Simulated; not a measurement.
Surface: beta-cristobalite SiO2(111) with single silanols, 2x2 cell, lowest Si atoms H-capped and held; cell 10.3 x 10.3 Å at 60°; in-plane lattice constant set by hand; about 7 Å thick over the host's atoms, 24 atoms held. Calculation: PBE-D3(BJ) (plane waves to 420 eV, PAW). k mesh 1 x 1 x 1. The slab states were run without spin polarisation. Slab thickness, cell and mesh are as stated and are not converged limits. Each barrier is the saddle point's height over the relaxed start (climbing-image NEB, finished by a saddle search where needed); no vibrational corrections are included. The ends were relaxed from one prepared geometry each.

The reaction: H2O attacks the fragment of TMG (once exchanged) and alkane forms, starting from the surface left by an earlier step (TMG exchanges a ligand with a surface O-H group and alkane forms), after CH4 has left.

Top of the path, atoms near the reaction:

```
atom     x (Å)  y (Å)   z (Å)
------  ------  -----  ------
O(50)    7.587  4.175   9.222
H(55)   10.502  8.212   9.692
Ga(a0)   8.816  3.986  10.542
C(a1)    9.957  2.429  10.775
H(a2)   10.629  2.332   9.915
H(a3)   10.554  2.534  11.687
H(a4)    9.299  1.555  10.869
C(a9)    9.672  5.987  10.859
H(a10)  10.261  6.323  11.723
H(a11)  10.419  5.652  10.116
H(a12)   9.111  6.815  10.412
O(b0)    7.828  4.594  12.158
H(b1)    8.659  5.437  11.667
H(b2)    6.925  4.862  11.912
```

A partial Hessian moves only the atoms 50, a0, a1, a9, a10, a11, b0, b1; the rest stay at rest.

Q: What modes does it give at the top, and is this a first-order saddle within these atoms?

A: 1205i, 116, 151, 179, 221, 255, 306, 399, 456, 514, 622, 776, 838, 908, 932, 960, 1044, 1049, 1085, 1257, 1391, 1682, 2953, 3033 cm^-1. One clearly imaginary mode, so it is.

Q: At the start the same atoms give 97, 127, 145, 168, 228, 245, 276, 390, 517, 570, 655, 782, 814, 830, 894, 1017, 1035, 1046, 1087, 1121, 1374, 3004, 3060, 3711 cm^-1. What is the zero-point correction to the barrier, and the harmonic (Vineyard) prefactor?

A: Zero-point correction -0.13 eV, half the sum of the real modes at the top less that at the start, which turns the barrier of 1.14 eV into 1.02 eV. Prefactor about 6e+12 per second, the product of the start's frequencies over that of the top's real ones, within this small set of atoms; it goes with the uncorrected barrier, not with the corrected one.

Here TMG is trimethylgallium. The cristobalite slab is an idealised model of a hydroxylated silica surface, not a relaxed bulk phase.
